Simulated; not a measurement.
The parent structure is GaP in the zinc blende structure (space group F-43m, No. 216; a = 5.506 Å). Axes: x, y, z lie along the cube axes.

Calculations: plane-wave PAW DFT at the PBE level (unnamed code 420 eV), no spin-orbit coupling.

Strains are applied to the cell and any free atomic positions relax; under biaxial strain the out-of-plane vector relaxes too.

One change was made to it. Results:

The smallest direct gap grows by 0.13 eV to 1.71 eV; the pressure (mean of the normal stresses, compression positive) increases by 2.74 GPa, from 0.01 GPa to 2.75 GPa.

Task: What was done to the base?
A. biaxial strain −2.08 %, plane normal [111], relaxed out of plane
B. biaxial strain −1.25 %, plane normal [111], relaxed out of plane
C. biaxial strain +2.08 %, plane normal [111], relaxed out of plane
D. biaxial strain +2.50 %, plane normal [111], relaxed out of plane

Result: A, biaxial strain −2.08 %, plane normal [111], relaxed out of plane. For comparison, the pressure in the other runs: biaxial strain +2.08 %, plane normal [111], relaxed out of plane gives -2.31 GPa; biaxial strain +2.50 %, plane normal [111], relaxed out of plane gives -2.73 GPa; biaxial strain −1.25 %, plane normal [111], relaxed out of plane gives 1.60 GPa.

Whether these cells are dynamically stable was not tested. The real GaP has an indirect gap at ambient pressure; PBE orders its close-lying valleys differently.
